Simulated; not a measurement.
Inside the gap of an insulator the Bloch states are evanescent, with a wavenumber k + iκ along the transport direction.

Given:

```yaml
crystal:
  lattice:
    - [3.66932, 0.00000, 0.00000]
    - [0.00000, 5.80747, 0.00000]
    - [1.83466, 0.00000, 3.17773]
  atoms:
    - { symbol: Sn, position: [0.00000, 0.00000, 0.00000] }
    - { symbol: S, position: [0.33333, 0.74545, 0.33333] }
    - { symbol: S, position: [0.66667, 0.25455, 0.66667] }
```

The cell was relaxed by PBE-D3(BJ).

Transport runs along the normal of the first two printed cell vectors, the (100) plane of the conventional cell.

The gap is the functional's own, uncorrected, and κ follows it; spin-orbit coupling is left out. Mid-gap means the computed energy nearest the middle.

Q: Predict the band gap and the smallest decay constant κ at mid-gap from r2SCAN.

A: Gap 1.59 eV on a 10×6×10 mesh; κ = 0.189 1/Å, at the zone centre.
